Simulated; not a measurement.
A structure of (In,Ga)2O3 alloy cell Ga3In5O12 (bixbyite start) off equilibrium:

```yaml
crystal:
  lattice:
    - [-4.97011, 4.98420, 4.97932]
    - [4.98735, -4.97702, 4.98937]
    - [4.97230, 4.97921, -4.97214]
  atoms:
    - { symbol: In, position: [0.49440, 0.00095, 0.00025] }
    - { symbol: Ga, position: [0.48608, 0.47474, 0.48687] }
    - { symbol: In, position: [0.00282, 0.50289, 0.00135] }
    - { symbol: In, position: [0.01006, 0.00732, 0.50365] }
    - { symbol: In, position: [0.71896, 0.46657, 0.25645] }
    - { symbol: Ga, position: [0.73313, 0.27690, 0.52902] }
    - { symbol: Ga, position: [0.25120, 0.21952, 0.97200] }
    - { symbol: In, position: [0.52641, 0.74580, 0.28320] }
    - { symbol: In, position: [0.97831, 0.25316, 0.22329] }
    - { symbol: In, position: [0.77479, 0.03232, 0.74316] }
    - { symbol: In, position: [0.74537, 0.77046, 0.02141] }
    - { symbol: Ga, position: [0.46950, 0.24743, 0.72377] }
    - { symbol: Ga, position: [0.26173, 0.73759, 0.47464] }
    - { symbol: In, position: [0.02426, 0.74520, 0.77335] }
    - { symbol: In, position: [0.27357, 0.52111, 0.73669] }
    - { symbol: Ga, position: [0.23004, 0.97950, 0.25281] }
    - { symbol: O, position: [0.50692, 0.23995, 0.96001] }
    - { symbol: O, position: [0.46225, 0.21935, 0.44112] }
    - { symbol: O, position: [0.26626, 0.02281, 0.04832] }
    - { symbol: O, position: [0.00869, 0.46854, 0.73484] }
    - { symbol: O, position: [0.23960, 0.27492, 0.75962] }
    - { symbol: O, position: [0.44066, 0.44710, 0.22587] }
    - { symbol: O, position: [0.74023, 0.23088, 0.28804] }
    - { symbol: O, position: [0.99659, 0.96391, 0.73180] }
    - { symbol: O, position: [0.77271, 0.73023, 0.26614] }
    - { symbol: O, position: [0.54120, 0.50821, 0.75601] }
    - { symbol: O, position: [0.73037, 0.99379, 0.96133] }
    - { symbol: O, position: [0.99399, 0.53369, 0.26701] }
    - { symbol: O, position: [0.51854, 0.76101, 0.54249] }
    - { symbol: O, position: [0.25801, 0.76720, 0.70978] }
    - { symbol: O, position: [0.96982, 0.73676, 0.99990] }
    - { symbol: O, position: [0.26660, 0.98156, 0.52867] }
    - { symbol: O, position: [0.74518, 0.53707, 0.53893] }
    - { symbol: O, position: [0.48076, 0.75344, 0.02538] }
    - { symbol: O, position: [0.05294, 0.27424, 0.00495] }
    - { symbol: O, position: [0.75842, 0.04649, 0.48795] }
    - { symbol: O, position: [0.24751, 0.45272, 0.46125] }
    - { symbol: O, position: [0.27566, 0.76388, 0.23984] }
    - { symbol: O, position: [0.03288, 0.04288, 0.27312] }
    - { symbol: O, position: [0.71359, 0.26791, 0.76573] }
```

Method: PBE (plane waves to 420 eV, PAW). Scalar-relativistic, without spin–orbit coupling. Its k-point mesh 3×3×3, Fermi–Dirac width 0.01 eV.

Question: What forces act on the atoms (eV/Å, in the order given), and what is the pressure?

Answer: 
| atom | Fx | Fy | Fz |
|---|---|---|---|
| In1 | -0.017 | 0.020 | 0.026 |
| Ga2 | 0.087 | 0.032 | 0.014 |
| In3 | 0.117 | -0.019 | 0.083 |
| In4 | -0.004 | 0.108 | 0.042 |
| In5 | 0.084 | -0.030 | -0.081 |
| Ga6 | -0.045 | 0.093 | 0.080 |
| Ga7 | -0.003 | -0.078 | -0.026 |
| In8 | 0.044 | 0.036 | -0.012 |
| In9 | -0.016 | -0.027 | 0.020 |
| In10 | 0.040 | 0.083 | 0.059 |
| In11 | 0.047 | 0.113 | 0.060 |
| Ga12 | 0.091 | -0.057 | -0.006 |
| Ga13 | -0.051 | 0.025 | 0.071 |
| In14 | 0.115 | 0.052 | -0.031 |
| In15 | -0.108 | 0.068 | 0.122 |
| Ga16 | -0.036 | -0.072 | -0.128 |
| O17 | -0.062 | 0.067 | 0.018 |
| O18 | -0.031 | 0.003 | -0.108 |
| O19 | -0.112 | 0.109 | -0.023 |
| O20 | 0.014 | 0.059 | 0.175 |
| O21 | -0.086 | -0.116 | 0.084 |
| O22 | -0.070 | -0.102 | 0.059 |
| O23 | 0.049 | -0.063 | 0.115 |
| O24 | -0.083 | -0.007 | -0.070 |
| O25 | -0.019 | 0.033 | -0.120 |
| O26 | 0.061 | -0.021 | -0.025 |
| O27 | -0.002 | -0.011 | 0.086 |
| O28 | -0.056 | -0.078 | -0.155 |
| O29 | 0.024 | -0.025 | 0.099 |
| O30 | -0.015 | 0.003 | -0.096 |
| O31 | -0.027 | -0.106 | -0.038 |
| O32 | 0.027 | -0.070 | -0.043 |
| O33 | -0.069 | 0.034 | 0.049 |
| O34 | 0.035 | -0.017 | -0.014 |
| O35 | 0.004 | -0.097 | 0.013 |
| O36 | 0.099 | 0.006 | -0.013 |
| O37 | 0.019 | -0.023 | -0.180 |
| O38 | -0.134 | 0.021 | 0.002 |
| O39 | 0.123 | 0.032 | -0.085 |
| O40 | -0.035 | 0.022 | -0.022 |

Pressure: -0.17 GPa.
